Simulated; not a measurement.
# Response to strain in Ni3Sn

Start from Ni3Sn (space group P6_3/mmc, No. 194; non-magnetic).

```yaml
crystal:
  lattice:
    - [5.23130, 0.00000, 0.00000]
    - [-2.61565, 4.53044, 0.00000]
    - [0.00000, 0.00000, 4.19256]
  atoms:
    - { symbol: Ni, position: [0.84049, 0.68097, 0.25000] }
    - { symbol: Ni, position: [0.15951, 0.31903, 0.75000] }
    - { symbol: Ni, position: [0.15951, 0.84049, 0.75000] }
    - { symbol: Ni, position: [0.84049, 0.15951, 0.25000] }
    - { symbol: Ni, position: [0.31903, 0.15951, 0.25000] }
    - { symbol: Ni, position: [0.68097, 0.84049, 0.75000] }
    - { symbol: Sn, position: [0.33333, 0.66667, 0.25000] }
    - { symbol: Sn, position: [0.66667, 0.33333, 0.75000] }
```

Cartesian axes are those of the cell as printed.

Strains are applied to the cell and any free atomic positions relax; under biaxial strain the out-of-plane vector relaxes too.

Computed with plane-wave PAW DFT at the PBEsol level (unnamed code 420 eV), spin-orbit coupling left out.

Notes on the quantities. pressure: mean of the normal stresses, compression positive.

```csv
case,shortest interatomic distance,pressure
base,250.3 pm,0.0 GPa
"biaxial strain −4.32 %, plane normal [001], relaxed out of plane",(withheld),13.0 GPa
"biaxial strain −0.91 %, plane normal [001], relaxed out of plane",(withheld),(withheld)
uniaxial strain ε_xx = +4.10 %,252.1 pm,-6.6 GPa
```

Q: Some entries are withheld; estimate them.

A: 
- biaxial strain −4.32 %, plane normal [001], relaxed out of plane, shortest interatomic distance: 242.6 pm
- biaxial strain −0.91 %, plane normal [001], relaxed out of plane, shortest interatomic distance: 248.8 pm
- biaxial strain −0.91 %, plane normal [001], relaxed out of plane, pressure: 2.2 GPa

Without a gap, meshes like the base's 10×10×11 leave anisotropic stresses uncertain by several tenths of a GPa, and small strain energies with them. Whether these cells are dynamically stable was not tested. Starting moments died away, wholly or in part, for the base; another magnetic solution may exist. The final runs are not spin-polarised.
